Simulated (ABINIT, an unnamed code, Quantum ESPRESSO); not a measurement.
LuB2Ru3 (P6/mmm, 6 atoms in the cell) computed with different codes at matched settings

Self-consistent single point.

```
LuB2Ru3
1.0
    5.43879     0.00000     0.00000
   -2.71940     4.71013     0.00000
    0.00000     0.00000     3.01059
Lu B Ru
1 2 3
Direct
  0.00000   0.00000   0.00000
  0.66667   0.33333   0.00000
  0.33333   0.66667   0.00000
  0.50000   0.00000   0.50000
  0.50000   0.50000   0.50000
  0.00000   0.50000   0.50000
```

Shared settings, as the unnamed code writes them: kpoints.mp_grid.grid = 6 6 9; scf.occupations.method = gaussian; scf.occupations.width = 0.272 eV. Potentials and cutoffs stand in the table.

```json
[
 {"code": "ABINIT", "model": "PBEsol, PAW (JTH v2.0 PBE PAW, files made for PBE)", "pressure (GPa)": "-2.81", "cutoff": "653 eV"},
 {"code": "unnamed code", "model": "PBEsol, PAW files made with PBE", "pressure (GPa)": "-3.53", "cutoff": "default"},
 {"code": "Quantum ESPRESSO", "model": "PBEsol, PSlibrary PAW (PBE) pseudopotentials", "pressure (GPa)": "-4.93", "cutoff": "60 Ry"}
]
```

On the unnamed code's run: spin-orbit coupling is off. Spin polarisation is off.

The spread over the programs that give each value: pressure within 2.12 GPa.

The unnamed code's pressure is given at a fixed set of plane waves, as the other plane-wave codes print theirs; with its correction for the finite basis it is -3.43 GPa (the shift shows how far the cutoff is from converged). In the pressure, Quantum ESPRESSO lies more than 1 GPa from the median of the plane-wave programs. Its Lu potential keeps the 4f shell in the core (65 electrons in the cell), while ABINIT and the unnamed code treat it as valence (79 electrons), so the spread isn't one between codes alone.

The starting cell comes from a database of computed structures (which also holds hypothetical and non-ambient phases and stackings), without a prior relaxation at this level.

Left out of this page: Elk and FLEUR (not drawn, or without a comparable value).

Keys are those of the unnamed code.
